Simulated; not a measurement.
We consider rutile OsO2, described by LDA (plane waves, PAW).

Settings: plane-wave cutoff 520 eV, 12×12×18 k mesh (along the axes of the cell as run), Fermi–Dirac smearing 0.05 eV, no spin polarisation, scalar-relativistic PAW data made under PBE.

Shape and atoms are relaxed at each volume.

Pressure at four volumes; x = ln(V/10.299 Å³). One pressure is withheld.

```json
[
 {"V (Å³/atom)": "9.887", "x": "-0.0408", "P (GPa)": "?"},
 {"V (Å³/atom)": "10.093", "x": "-0.0202", "P (GPa)": "6.80"},
 {"V (Å³/atom)": "10.299", "x": "0.0000", "P (GPa)": "0.00"},
 {"V (Å³/atom)": "10.710", "x": "0.0391", "P (GPa)": "-11.55"}
]
```

Pass a parabola P(x) through the three rows shown, estimate the bulk modulus and its pressure derivative near zero pressure, and predict the withheld pressure.

Slopes between the rows: (0.00 − (6.80))/(0.0000 − (-0.0202)) = -336.63 and (-11.55 − (0.00))/(0.0391 − (0.0000)) = -295.40 GPa. Their difference over the span 0.0593 is c = 41.23/0.0593 = 695.3 GPa, so P(x) = 6.80 + (-336.63)(x − (-0.0202)) + 695.3 (x − (-0.0202))(x − (0.0000)). At the middle row B = −dP/dx = −[-336.63 + 695.3 × 0.0202] = 322.6 GPa, and B′ = dB/dP = 2c/B = 4.3. At x = -0.0408 the parabola gives 14.32 GPa; the run gives 14.40 GPa. The Birch–Murnaghan fit to the energies at all volumes has B0 = 322 GPa and B′ = 4.5.

Note: the run has no spin polarisation and gives a metal; rutile OsO2 is indeed a metallic conductor.

Spin–orbit coupling is not included.
